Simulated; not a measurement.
Step 7 of a relaxation of a melt-quenched model of amorphous Si$_{48}$Ge$_{24}$. It is a model cell: composition and starting density were chosen by hand, and all elements were melted together.

```
GeSi2
1.0
   11.71994     0.06160     0.16449
    0.06160    11.25750    -0.13760
    0.16449    -0.13760    11.89607
Si Ge
48 24
Cartesian
  4.86911  10.80503   4.23739
  1.07577   6.47278   5.00905
  3.45458   1.25605   7.81364
  4.53815   4.82520  10.75244
  5.31040  10.10196   8.26354
  9.40507   6.00468  11.79340
  3.93259  10.58762   6.45493
  5.90154   1.62044   4.59803
  9.62573   1.15234   1.28231
  4.41070   0.74117  10.00248
 10.93823   9.95400   9.86342
  8.11544   4.48770   5.97178
  6.94739   9.59585   1.18325
  1.10948   9.73541   2.42457
  1.20296   5.70083   1.24971
  6.14563   6.62697  10.05855
 10.81663   4.37304   8.08350
  4.95002   2.59180   6.57262
  8.21068   9.07837   3.07599
  9.50832  11.06681   3.05692
  1.39426   4.16065   4.66644
  6.97914   5.73640   4.26769
  0.68112   4.56491   9.61719
  7.96035   0.01669  12.01408
  8.19160   1.03618   4.76311
  2.90023   2.40050   1.80728
  8.96065   5.07910   1.99557
  0.67766   8.21634  10.58389
  5.05657   7.15985   4.43807
  1.30417  10.03458   0.13683
  0.77525   2.24124  10.14187
  2.50675   7.54623   9.24142
  9.48057   6.04082   7.18275
  8.66746  11.03965   6.58187
 10.59639   7.40541   5.59615
  3.52612   5.68240   0.87321
  3.72737   4.05963   5.09002
  3.16746   6.97290   5.98357
  8.23092   1.18559   8.61176
 11.71784   6.14959  11.46759
  0.90019   3.64852   2.40643
  6.66791   1.25055  10.50349
  4.66807   9.84662   1.77900
  9.60718   2.91597   4.91108
  8.52573   9.97897   9.92752
 10.24977   3.15361   2.58011
  0.39888  10.30373   7.70954
  6.45686   9.05147   4.69808
  2.37698   8.93360   7.23055
  9.94873   2.62624   9.53347
 11.58819   0.43335  11.60905
  1.54271   7.44942   2.88469
  3.99136   7.56391   2.31219
  7.16531   9.24094   7.05006
 11.66235  11.30152   4.15101
 10.74600   9.84764   5.97202
  6.98834   3.30855   7.85364
  4.73582   5.38515   7.10814
  3.81612  10.24671  11.51171
  3.14649   2.48551  11.19107
  4.57777   8.47653   9.93331
  7.92333   7.37153   8.53094
  4.88308   3.29961   3.05997
 11.64504   2.99039   6.30572
  9.07647   6.90122   3.66058
  6.40013   5.05719   1.87103
  7.81096   7.81964  11.38309
  2.93877   5.14606   8.92209
  6.47330   3.46542  11.54070
  1.02908   1.38186   7.84311
  2.73364   0.18766   3.05397
  8.40419   4.36000  10.31589
```

Computed with PBE, scalar-relativistic without spin-orbit coupling (plane waves to 420 eV, PAW). Sampling: one k-point at (1/4, 1/4, 1/4); Fermi-Dirac width 0.05 eV; no spin polarisation.

Q: Give the forces on the atoms.

A: 
```
atom     Fx     Fy     Fz
----  -----  -----  -----
Si1   -0.03   0.04   0.15
Si2   -0.05  -0.06   0.01
Si3   -0.04   0.01   0.02
Si4    0.21  -0.05   0.15
Si5    0.04   0.00   0.15
Si6    0.00  -0.01   0.06
Si7    0.02   0.01  -0.08
Si8    0.03   0.02  -0.07
Si9    0.08   0.00   0.01
Si10   0.15  -0.12  -0.12
Si11  -0.01  -0.05   0.06
Si12  -0.08  -0.02   0.03
Si13  -0.08  -0.05   0.06
Si14  -0.17   0.16   0.21
Si15   0.02   0.00   0.00
Si16  -0.11   0.06   0.02
Si17   0.03   0.04  -0.08
Si18  -0.03   0.00   0.02
Si19  -0.06   0.09   0.03
Si20  -0.07  -0.16   0.03
Si21  -0.03   0.03   0.01
Si22  -0.01   0.00   0.03
Si23   0.02  -0.03   0.08
Si24  -0.10  -0.03  -0.06
Si25  -0.01   0.06   0.05
Si26   0.01  -0.01   0.03
Si27  -0.03  -0.02  -0.02
Si28   0.02   0.00   0.00
Si29  -0.01   0.00   0.06
Si30   0.04   0.04  -0.04
Si31   0.01   0.03  -0.06
Si32   0.02   0.06  -0.06
Si33  -0.03   0.09   0.01
Si34  -0.01  -0.02   0.07
Si35  -0.02  -0.08   0.00
Si36   0.02   0.04   0.01
Si37  -0.02  -0.06   0.02
Si38   0.06  -0.04  -0.04
Si39  -0.07   0.08   0.14
Si40   0.01   0.00   0.01
Si41  -0.01  -0.07   0.05
Si42  -0.02   0.04  -0.11
Si43   0.14  -0.05  -0.08
Si44   0.00   0.01  -0.06
Si45   0.33  -0.22  -0.19
Si46   0.02   0.02  -0.01
Si47  -0.06  -0.03  -0.04
Si48  -0.08   0.06  -0.14
Ge49  -0.04  -0.06   0.03
Ge50  -0.18  -0.02  -0.04
Ge51  -0.05  -0.09   0.03
Ge52   0.07  -0.07  -0.06
Ge53  -0.05  -0.02  -0.05
Ge54  -0.04   0.15  -0.10
Ge55  -0.01   0.05  -0.03
Ge56   0.02   0.05  -0.04
Ge57   0.02   0.04  -0.01
Ge58  -0.04   0.04  -0.05
Ge59   0.02  -0.05  -0.04
Ge60  -0.06   0.21   0.15
Ge61   0.02   0.00  -0.05
Ge62   0.09  -0.01  -0.13
Ge63  -0.01   0.00   0.02
Ge64   0.00   0.00  -0.05
Ge65   0.04   0.01  -0.01
Ge66   0.04  -0.04   0.03
Ge67  -0.02  -0.02   0.27
Ge68  -0.09   0.09  -0.20
Ge69  -0.03   0.00  -0.07
Ge70   0.06  -0.01   0.03
Ge71   0.21  -0.04   0.02
Ge72  -0.02   0.01   0.02
```
(forces in eV/Å)
